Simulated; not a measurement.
# What isotropic strain −3.00 % does to BN

Base system: BN in the zinc blende structure (space group F-43m, No. 216; a = 3.5805 Å).

The change: an isotropic linear strain of −3.00 %; the atoms relax in the strained cell.

All numbers come from LDA (PAW, no spin-orbit coupling). Γ-centred 16×16×16 mesh, Fermi–Dirac width 0.05 eV.

```json
[
 {"quantity": "space group", "base": "F-43m (No. 216)", "changed": "F-43m (No. 216)", "shift": "–"},
 {"quantity": "shortest interatomic distance", "base": "155.0 pm", "changed": "150.4 pm", "shift": "-4.65 pm"},
 {"quantity": "energy relative to the base (free energy F)", "base": "0 meV/atom", "changed": "+63 meV/atom", "shift": "+63 meV/atom"},
 {"quantity": "pressure", "base": "-0.01 GPa", "changed": "43.35 GPa", "shift": "+43.36 GPa"},
 {"quantity": "band gap", "base": "4.39 eV", "changed": "4.50 eV", "shift": "+0.105 eV"},
 {"quantity": "gap character", "base": "indirect, Γ → X", "changed": "indirect, Γ → X", "shift": "–"},
 {"quantity": "smallest direct gap", "base": "8.83 eV", "changed": "9.26 eV", "shift": "+0.43 eV"},
 {"quantity": "mean gap deformation potential ΔEg/Δln V", "base": "–", "changed": "-1.1 eV", "shift": "–"},
 {"quantity": "width of the top valence band", "base": "6.77 eV", "changed": "7.45 eV", "shift": "+0.688 eV"},
 {"quantity": "electron mass", "base": "0.90 mₑ along k, 0.30 mₑ across (at X)", "changed": "0.87 mₑ along k, 0.29 mₑ across (at X)", "shift": "–"},
 {"quantity": "hole mass (degenerate bands, along [100])", "base": "0.52, 0.52, 0.53 mₑ (at Γ)", "changed": "0.49, 0.49, 0.57 mₑ (at Γ)", "shift": "–"}
]
```

Final structure:

```
BN
1.0
    0.00000     1.73656     1.73656
    1.73656     0.00000     1.73656
    1.73656     1.73656     0.00000
B N
1 1
Cartesian
  0.00000   0.00000   0.00000
  0.86828   0.86828   0.86828
```

Cost of the whole job for the changed cell (relaxation, final SCF and bands): about 3 core-seconds (a rough figure).

Masses are band curvatures over ±0.01 Å⁻¹ around the edge. Along k means along the line from Γ to the band edge. Whether these cells are dynamically stable was not tested.
